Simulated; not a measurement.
Consider a (111) superlattice of 4 double layers of AlN and 5 of GaN (both in the zinc blende type), in-plane lattice that of SiC; the cell holds Al4N9Ga5 (AlN and GaN held in this type, which need not be the stable form). Offsets are the edge of GaN less that of AlN. Slopes are of an electron's potential energy along the normal, which points from each metal atom to the N straight above it.

Levels used, each named beside its values: PBE (plane waves to 420 eV, PAW); HSE06 (plane waves to 420 eV, PAW). Geometries and values that name no level are of the first. Spin–orbit coupling is left out; PBE gaps are too small against experiment. Its k-point mesh 9×9×1, Fermi–Dirac width 0.01 eV. HSE06 ran on meshes of its own (9×9×3); its edges and gaps are taken over the mesh and over extra points off it, mostly where PBE has its edges.

### Question
Predict its period, gap and band alignment.

### Answer
period: 23.53 Å
in-plane lattice vector: 3.097 Å
strain of bulk AlN held on this lattice, in plane and along the normal: -0.53 %, then +0.19 %
strain of bulk GaN held on this lattice, in plane and along the normal: -3.71 %, then +1.62 %
PBE gap of the superlattice over the mesh and listed points off it: 2.11 eV
slope of the mean potential energy in AlN: +1.3 MV/cm × e
slope of the mean potential energy in GaN: -1.4 MV/cm × e
valence offset, GaN less AlN (PBE): +0.96 eV
conduction offset, GaN less AlN (PBE): -0.65 eV
alignment (PBE): type I (straddling)
valence offset, GaN less AlN (HSE06 edges on the PBE line-up): +1.05 eV
conduction offset, GaN less AlN (HSE06 edges on the PBE line-up): -0.52 eV
alignment (HSE06 edges on the PBE line-up): type I (straddling)
